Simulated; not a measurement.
Results of LDA (plane waves, PAW) for Fe2P (P-62m, No. 189).

Numerical settings: plane-wave cutoff 520 eV, 12×12×16 k mesh (along the axes of the cell as run), Fermi–Dirac smearing 0.05 eV, spin-polarised with parallel moments, scalar-relativistic PAW data made under PBE.

A third-order Birch–Murnaghan fit to the energies gives V0 = 10.172 Å³/atom, B0 = 276 GPa, B′ = 5.0.

| V (Å³/atom) | P (GPa) |
|---|---|
| 9.765 | (withheld) |
| 9.969 | 5.87 |
| 10.172 | 0.00 |
| 10.375 | (withheld) |
| 10.579 | (withheld) |

Question: Estimate the withheld pressures from this fit; the answers are the runs' own values.

Answer: 
- 9.765, P (GPa): 12.47
- 10.375, P (GPa): -5.21
- 10.579, P (GPa): -9.82

The formula P = (3/2) B0 (x^(7/3) − x^(5/3)) [1 + (3/4)(B′ − 4)(x^(2/3) − 1)] with x = V0/V meets the computed pressures within 0.02 GPa when these rounded values are put in.

Shape and atoms are relaxed at each volume.

Note: the magnetic order was assumed, not searched for or taken from measurement; the moments ended far under their starting size, a low-moment state that need not be the lowest; the volume lies 11 % below that of the published cell; the bulk modulus comes from volumes at which shape and atoms were relaxed.

Static lattice: no zero-point or thermal effects.
